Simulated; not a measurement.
**Habitual settings against a tight run: Ba2NiF6 (I4/mmm, 9 atoms in the cell)**

Self-consistent single point.

```
CELL_PARAMETERS angstrom
     -2.07763     2.07763     8.30045
      2.07763    -2.07763     8.30045
      2.07763     2.07763    -8.30045
ATOMIC_POSITIONS crystal
  Ba 0.84884 0.84884 0.00000
  Ba 0.15116 0.15116 0.00000
  Ni 0.50000 0.50000 0.00000
  F  0.61888 0.61888 0.00000
  F  0.38112 0.38112 0.00000
  F  0.50000 0.00000 0.50000
  F  0.00000 0.50000 0.50000
  F  0.25000 0.75000 0.50000
  F  0.75000 0.25000 0.50000
```
Moments meant for the start (each program seeds them in its own way; μB, in the order of the atoms Ba Ba Ni F F F F F F): 0.0 0.0 2.0 0.0 0.0 0.0 0.0 0.0 0.0.

Method of the run: PBEsol, PAW files made with PBE (plane waves).

Base settings: basis.ecutwfc = 420 eV; kpoints.mp_grid.grid = 6 6 6; kpoints.mp_grid.shift = 0.5 0.5 0.5; hamiltonian.xc = pbesol; hamiltonian.pseudopotentials = {kind: paw} (the program's default PAW files); magnetization.spin_polarized = true; scf.occupations.method = gaussian; scf.occupations.width = 0.01 eV.

Tight run (finer mesh or higher cutoff; not a proven limit): basis.ecutwfc: 420 eV → 590 eV; kpoints.mp_grid.grid: 6 6 6 → 9 9 9; scf.convergence.dr2_threshold: default (1e-07 eV) → 1e-09 eV. It gave top of the valence band (on the code's own zero) 6.54 eV; gap on the k-point mesh 0.58 eV; pressure -5.65 GPa; largest force (vector length) 0.338 eV/Å; size of the cell's spin moment 2.00 μB.

Quick runs, as changes from the base:
- A: the base itself
- B: basis.ecutwfc: 420 eV → 335 eV; scf.convergence.dr2_threshold: default (1e-07 eV) → 0.001 eV
- C: kpoints.mp_grid.grid: 6 6 6 → 4 4 4; hamiltonian.xc: pbesol → lda; scf.occupations.method: gaussian → methfessel_paxton; scf.occupations.width: 0.01 eV → 0.5 eV [LDA (PW92)]

Energies are extrapolated to zero smearing width, which holds to low order in the width alone.

Dashes: energy of C, another energy zero; gap of C, left out as unsure on this mesh or at this smearing.

Gaps are read on each run's own mesh, which may miss the band edges.

† marks runs with another functional, U, potentials or spin treatment: their distance from the tight run is not a convergence error alone.

The count of work is k-points × plane waves × bands × iterations; it is no time. 

Pressures in the table are the program's without its Pulay estimate, at a fixed set of plane waves; the tight run's value above holds the estimate.

The starting cell comes from a database of computed structures (which also holds hypothetical and non-ambient phases and stackings), without a prior relaxation at this level. Its lattice was rescaled by a random factor within 2.5 % of one. With one magnetic atom in the cell only a parallel order is possible. In the base run, with a pressure of about -6 GPa the cell is away from its equilibrium volume at this level. The shifted mesh does not hold Γ, so a gap read on it misses any band edge there.

```
run  energy less tight (meV/atom)  pressure less tight (GPa)  largest miss in a force vector (eV/Å)  gap on the mesh less tight (eV)  count of work / tight
---  ----------------------------  -------------------------  -------------------------------------  -------------------------------  ---------------------
A                             3.1                      -0.31                                  0.001                           -0.009                   0.14
B                            95.7                      -7.99                                  0.014                           -0.011                  0.077
C†                              –                      -4.29                                  0.229                                –                   0.11
```

Among the runs at the tight run's level, the energy misses run from 3.1 to 95.7 meV/atom.

Left out of this page: 3 runs of the series outside the window shown, repeating another row's setting, or not comparable.

Keys are those of the program.
